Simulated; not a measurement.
A 71-atom cell of Al on the Si site + O vacancy in alpha quartz, charge 0, off equilibrium (a step of a relaxation). Level of theory: PBE, PAW (plane waves to 420 eV). 2×2×2 Γ-centred k-points, spin-polarised from a moment of 1 μB. The relaxation began from the geometry relaxed at the charge before, with small random moves.

```
71
Lattice="10.042 0.000 0.000 -5.021 8.697 0.000 0.000 0.000 11.019" Properties=species:S:1:pos:R:3 pbc="T T T"
Al    -0.979     2.048     1.820
Si     2.338     0.095     3.595
Si     2.363     2.593    -0.878
O     -1.035     3.259     3.082
O      1.453     1.260     4.306
O      0.830     3.773     4.956
O      3.341     0.771     2.494
O      3.109     2.624     0.527
Si    -1.216     2.024     7.360
Si     2.545    -0.207     9.050
Si     1.227     2.317     5.502
O     -0.972     3.093     8.566
O      0.183     1.718     6.593
O      1.804     1.133     9.682
O      1.243     3.734    10.008
O      3.480     0.371     7.811
O      2.663     2.495     6.329
Si    -3.727     6.484     1.809
Si    -0.108     4.364     3.738
Si    -1.124     6.513     0.050
O     -3.653     7.734     2.846
O     -2.280     6.202     1.136
O     -1.084     5.517     4.418
O     -1.881     8.030     4.794
O      0.901     5.068     2.676
O      0.276     6.859     0.770
Si    -3.870     6.338     7.342
Si    -0.048     4.294     9.135
Si    -1.349     6.662     5.512
O     -3.605     7.464     8.508
O     -2.449     6.081     6.607
O     -0.969     5.244    10.064
O     -1.540     7.822    10.172
O      0.600     5.096     7.893
O      0.005     7.111     6.295
Si     4.009     2.096     1.838
Si     7.358     0.070     3.665
Si     6.521     2.217     0.044
O      4.005     3.279     2.940
O      5.466     1.772     1.224
O      6.412     1.168     4.471
O      5.826     3.756     4.837
O      8.302     0.642     2.535
O      7.979     2.563     0.533
Si     3.788     1.857     7.259
Si     7.350    -0.024     9.168
Si     6.356     2.385     5.517
O      3.674     2.943     8.839
O      5.274     2.041     6.752
O      6.424     1.084     9.893
O      5.844     3.587    10.345
O      8.290     0.635     8.012
O      7.749     2.640     6.306
Si     1.298     6.474     1.983
Si     4.885     4.428     3.687
Si     3.762     6.635     0.084
O      1.292     7.653     3.086
O      2.771     6.259     1.301
O      3.864     5.479     4.382
O      3.227     8.047     4.852
O      5.827     5.152     2.583
O      5.274     6.862     0.607
Si     1.127     6.513     7.294
Si     4.836     4.333     9.378
Si     3.658     6.645     5.504
O      1.326     7.591     8.492
O      2.549     6.157     6.589
O      3.769     5.320    10.066
O      3.298     7.929    10.255
O      5.559     4.980     8.079
O      5.078     6.874     6.290
```

Question: Which atoms (counted from 1) feel the largest forces, and how much energy is released by the end of this relaxation?

Answer: 
```tsv
atom	Fx	Fy	Fz	size (eV/Å)
Si45	-0.45	0.95	1.72	2.02
Si64	-0.79	-1.21	-0.92	1.71
Si38	-0.61	0.88	-0.32	1.12
Si36	-0.58	0.09	-0.85	1.04
Si3	0.36	-0.13	-0.94	1.02
Si11	0.68	-0.18	0.53	0.88
```
Relaxation lowers the energy by 0.37 eV.
